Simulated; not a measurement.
Step 2 of the relaxation of Ti vacancy + Si vacancy in TiSi2 (Fddd), charge 0: positions (Å) and forces (eV/Å). Calculation: PBE, PAW (plane waves to 420 eV). 4×5×4 shifted k-points, no spin polarisation. The relaxation began from host sites. No random moves were made; with both vacancies the starting cell has no symmetry (P1), so none is held.

```
46
Lattice="9.6101 0.0000 0.0000 0.0000 8.2645 0.0000 0.0000 0.0000 8.5665" Properties=species:S:1:pos:R:3:forces:R:3 pbc="T T T"
Ti     0.0083     4.1202     0.0091   -0.0439    0.0797   -0.0245
Ti     1.2394     2.0538     6.4026   -0.0395    0.0467    0.0127
Ti     1.2090     6.1883     2.1351    0.0072   -0.0386    0.0333
Ti     2.3691    -0.0110    -0.0034    0.2406   -0.0400    0.0300
Ti     2.4020     4.1279     4.2866   -0.0538    0.1242   -0.0332
Ti     3.5671     2.0159     2.1503    0.1010    0.1733    0.0238
Ti     3.5660     6.2482     6.4106    0.1426   -0.1398    0.0469
Si     0.0164     1.3303    -0.0192   -0.0079   -0.0918    0.0491
Si     0.0237     2.7912     4.2723    0.0449    0.1257   -0.0687
Si    -0.0042     5.4766     4.2899    0.0052   -0.0746   -0.0054
Si    -0.0039     6.9316     0.0083   -0.0156    0.0602   -0.0066
Si     1.1377     0.7028     2.1664   -0.1506    0.0034    0.0209
Si     1.2252     3.3615     2.1545    0.0045   -0.1598    0.0964
Si     1.1976     4.8695     6.4199   -0.0145    0.0330   -0.0003
Si     1.1387     7.5622     6.3926   -0.2192   -0.0157   -0.0701
Si     2.4044     2.7551    -0.0022    0.0146    0.0336    0.0535
Si     2.3984     5.4875    -0.0043    0.0206   -0.0257   -0.0263
Si     2.3808     6.9797     4.2726   -0.0086    0.1049   -0.0973
Si     3.5882     0.7340     6.4251    0.0322    0.1332    0.0809
Si     3.5968     3.3869     6.4109    0.0313   -0.0562   -0.0881
Si     3.6014     4.8642     2.1537    0.0352   -0.0287    0.0230
Si     3.5770     7.5862     2.1577   -0.1263   -0.0382    0.1012
Ti     4.8042     0.0295     4.2876    0.0709   -0.1724   -0.0441
Ti     4.7929     4.1293     0.0014    0.0452    0.0163    0.0104
Ti     6.0540     2.0412     6.4077   -0.1198    0.1022    0.0503
Ti     6.0339     6.2355     2.1700   -0.0850   -0.1502   -0.1073
Ti     7.2445     0.0025    -0.0043   -0.2526   -0.0155    0.0229
Ti     7.1957     4.1180     4.2865    0.1018    0.0622   -0.0086
Ti     8.4098     2.0943     2.1141   -0.0773   -0.0232    0.0110
Ti     8.3908     6.1634     6.4558    0.0094    0.0300   -0.0605
Si     4.7969     1.3366    -0.0084   -0.0243   -0.0049   -0.0497
Si     4.7683     2.7479     4.2830   -0.0842    0.0248    0.0877
Si     4.7951     5.4943     4.2911   -0.0114   -0.0012   -0.0288
Si     4.8041     6.9316     0.0121    0.0408   -0.0742   -0.0383
Si     6.0150     0.7176     2.1319    0.0459    0.0143   -0.0067
Si     5.9930     3.4062     2.1497   -0.0208    0.0810    0.0425
Si     6.0025     4.8579     6.4270   -0.0030   -0.0360   -0.0372
Si     6.0069     7.5575     6.4308    0.0214   -0.0442    0.0241
Si     7.2256     1.3463     4.2569   -0.0054    0.0561   -0.0312
Si     7.2125     2.7756    -0.0091   -0.0178   -0.0263   -0.0772
Si     7.2034     5.4898     0.0212   -0.0153    0.0418    0.0647
Si     7.2262     6.9165     4.3081    0.0273   -0.0854    0.0506
Si     8.4882     0.6807     6.3601    0.1905   -0.1442   -0.1417
Si     8.4256     3.3867     6.4143    0.0058   -0.0107    0.0307
Si     8.4134     4.8666     2.1576   -0.0121    0.0110    0.0003
Si     8.4689     7.5836     2.1968    0.1692    0.1396    0.0849
```

The cell's energy here lies 0.057 eV above the relaxed end, reached after 5 steps.
